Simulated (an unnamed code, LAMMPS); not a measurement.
Crystalline Si, 1728 atoms, one frame of classical dynamics at 450 K, cell scaled from the potential's lattice parameter to the PBE one and held. Cell 32.82 × 32.82 × 32.82 Å, Si1728, 1728 atoms. Prepared with LAMMPS with modified Tersoff potential of Kumagai et al. (Si.tersoff.mod): 30 ps at 450 K at fixed volume, last frame. 

Basis: localised support functions (accuracy medium) on a full density matrix. k-points: zone centre alone; occupations: Fermi-Dirac, 0.039 eV; spin polarisation not allowed. Scalar-relativistic, no spin-orbit coupling.

Task: What is the computed energy, gap and bonding (PBE, support functions at accuracy medium on the grid of 420 eV run with the unnamed code)?

Result: 
energy of this one frame (with the electrons' smearing term) over the static perfect crystal, per atom: 42 meV/atom
Kohn-Sham gap of the cell on its k-mesh: 0.49 eV
coordination (neighbours within 2.779 Å): 100.0 % 4-fold
Si-Si bonds, mean ± spread: 2.372 ± 0.057 Å
bond angles, mean ± spread: 109.4° ± 3.3°
pressure (static part): 0.25 GPa
